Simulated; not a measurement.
**MoTe2: thickness series**

Consider MoTe₂ in the 2H-MoS2 type structure (space group P6_3/mmc, No. 194; a = 3.4966 Å, c = 13.6958 Å; layered, stacked along the Cartesian z axis).

Free-standing slabs (3 atom(s) a layer) normal to the stacking axis with 15 Å of vacuum; in-plane cell relaxed.

The values are results of an electronic-structure code, PBE-D3(BJ), PAW, cutoff 420 eV, no spin-orbit coupling, not measurements.

Notes on the quantities. excess energy per area of both faces: slab less bulk energy over the cell's area: twice a surface energy.

| change | band gap | excess energy per area of both faces | thickness between the outermost nuclei | shortest interatomic distance |
|---|---|---|---|---|
| base | 0.60 eV | – | – | 2.716 Å |
| 1 layer | ___ | 0.60 J/m² | 3.63 Å | 2.719 Å |
| 2 layers | ___ | 0.62 J/m² | ___ | 2.717 Å |
| 3 layers | 0.72 eV | ___ | 17.34 Å | 2.717 Å |

Q: Complete the table.

A: 
- 1 layer, band gap: 1.19 eV
- 2 layers, band gap: 0.83 eV
- 2 layers, thickness between the outermost nuclei: 10.48 Å
- 3 layers, excess energy per area of both faces: 0.63 J/m²

The excess energy carries the mismatch between the slab's and the bulk's meshes. With Te present, leaving out spin-orbit coupling can change the band edges. Whether these cells are dynamically stable was not tested. The program warned that a D3 coordination switch lies within reach, so dispersion energies are less smooth here.
